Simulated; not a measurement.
**Zigzag WSe2 nanoribbon, N = 4, bare edges**

The numbers are results of PBE (plane waves to 420 eV, PAW), not measurements. Mesh 1×1×20. Collinear spin, started with opposed moments. That pattern wasn't kept: a weak net moment remains, and other magnetic orders weren't compared. Isolated but for its images some 11 Å away. A hypothetical model, cut from the flat sheet. Only distortions within the start's symmetry and period were free. Values not marked SOC lack spin–orbit coupling. Fermi–Dirac width 0.05 eV. The two edges differ, and the field of the images 11 Å away isn't corrected. Buckling under compression is shut out by symmetry and the short period.

period along the axis (12 atoms): 3.273 Å
largest distance between nuclei across the axis: 9.56 Å
edge energy against the flat WSe2 sheet, per length of one edge: +0.616 eV/Å
net spin moment: 0.32 μB a period
PBE gap: none (under 0.01 eV)
axial stiffness dF/dε: 123 nN

```
CELL_PARAMETERS angstrom
     21.00000     0.00000     0.00000
      0.00000    14.50000     0.00000
      0.00000     0.00000     3.27263
ATOMIC_POSITIONS crystal
  Se 0.26714 0.39006 0.00000
  Se 0.26714 0.60994 0.00000
  W  0.31838 0.50000 0.50000
  Se 0.40908 0.38338 0.50000
  Se 0.40908 0.61662 0.50000
  W  0.45523 0.50000 0.00000
  Se 0.54740 0.38486 0.00000
  Se 0.54740 0.61514 0.00000
  W  0.59788 0.50000 0.50000
  Se 0.69164 0.37182 0.50000
  Se 0.69164 0.62818 0.50000
  W  0.70652 0.50000 0.00000
```
